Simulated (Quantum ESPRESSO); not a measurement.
# σyy against uniaxial strain in diamond-structure C (space group 227): C12 (Quantum ESPRESSO, PBE)

```
CELL_PARAMETERS angstrom
      0.00000     1.78651     1.78651
      1.75972     0.00000     1.78651
      1.75972     1.78651     0.00000
ATOMIC_POSITIONS crystal
  C  0.50000 0.50000 0.50000
  C  0.75000 0.75000 0.75000
```

Method: PBE, PSlibrary PAW (PBE) pseudopotentials (plane waves; Quantum ESPRESSO 7.5). Settings: ecutwfc = 58 Ry; ecutrho = 464 Ry; occupations = smearing; smearing = fermi-dirac; degauss = 0.000734986 Ry; potentials = {C: C.pbe-n-kjpaw_psl.1.0.0.UPF}; K_POINTS = automatic 18 18 18 0 0 0; conv_thr = 1e-10 Ry; mixing_beta = 0.4. The cell above is the first row's. The rows stretch one cube axis (x) by the strain ε and hold the other two. Stress is positive in tension. In all rows fractional positions and the k mesh are held.

```
ε (%)  σyy (GPa)
-----  ---------
-1.5       -1.69
-1.0       -0.95
-0.5       -0.25
0.0         0.39
0.5         1.00
1.0         1.56
1.5         2.08
2.0            ?
```

### Question
Fit σyy against ε with a parabola, and predict the withheld value at ε = 2.0.

### Answer
Least squares gives σyy = 0.394 + 1.2557·ε - 0.0886·ε². Residuals (row less fit): -0.001, 0.000, 0.006, -0.004, 0.000, -0.001, 0.002; standard error 0.004 (degrees of freedom: 4). The slope at ε = 0, 1.2557 GPa per cent, gives C12 ≈ 100 × 1.2557 = 126 GPa, for the static lattice. At the withheld row, σyy = 0.394 + 1.2557 × 2.0 - 0.0886 × 2.0² = 2.551 GPa. The calculation gives 2.56 GPa, 0.009 GPa above the prediction (0.2 % of the range of σyy in the table). The row lies outside the fitted rows, so this is an extrapolation. From the scatter of the fitted rows alone, a prediction at this place has a standard error of 0.007 GPa, so the miss is 1.3 times that.

Carrying the step between the two nearest rows on in a straight line would have given 2.60, off by 0.04; series whose last step already gives the withheld value aren't shown. The reference cell has the volume at which an earlier scan in this program and functional put its minimum by a fit. The runs keep the symmetry of the cell, so they don't test it for distortions. The unstrained cell stands at a pressure of -0.39 GPa, and the constants belong to that pressure. By symmetry this strain leaves no force on the atoms; the largest in the rows is 0.000 eV/Å. Cutoffs and mesh are single choices, not tested for convergence of this quantity. Series with a scatter that would blur these digits, or in which a gap closes, are not shown. Strain series were run only where this level's volume lies within 10 % of a first guess from the measured size.
